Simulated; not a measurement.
Ni2P, pressure series

The reference is Ni2P (space group P-62m, No. 189; a = 5.8048 Å, c = 3.3184 Å; non-magnetic).

Cell and atoms are relaxed at each pressure.

The values are results of PBEsol (PAW; 420 eV plane waves; scalar-relativistic without spin-orbit coupling), not measurements.

| pressure (GPa) | volume per atom (Å³/atom) |
|---|---|
| -2 | 10.861 |
| -1 | 10.809 |
| 0 | 10.759 |
| 0.3 | 10.745 |
| 0.7 | 10.726 |
| 1.5 | 10.687 |
| 3 | ? |
| 7.5 | 10.423 |
| 10 | 10.324 |

Problem. Fit the third-order Birch–Murnaghan form P(V) = (3B₀/2)[(V₀/V)^(7/3) − (V₀/V)^(5/3)]·[1 + (3/4)(B₀′ − 4)((V₀/V)^(2/3) − 1)] (squares taken in P) to the rows shown and predict the withheld row.

Solution. Least squares on the printed values gives V₀ = 10.759 Å³/atom, B₀ = 218 GPa, B₀′ = 5.0; this predicts 10.617 Å³/atom, and the run gives 10.618 Å³/atom, in agreement.

Load acts through the strain it causes; cell and atoms are relaxed under it. Stability against distortions was not tested. Competing high-pressure phases were not computed. Seeded moments were not kept for the base. All final runs are without spin polarisation. An odd electron count without spin: Ni2P.
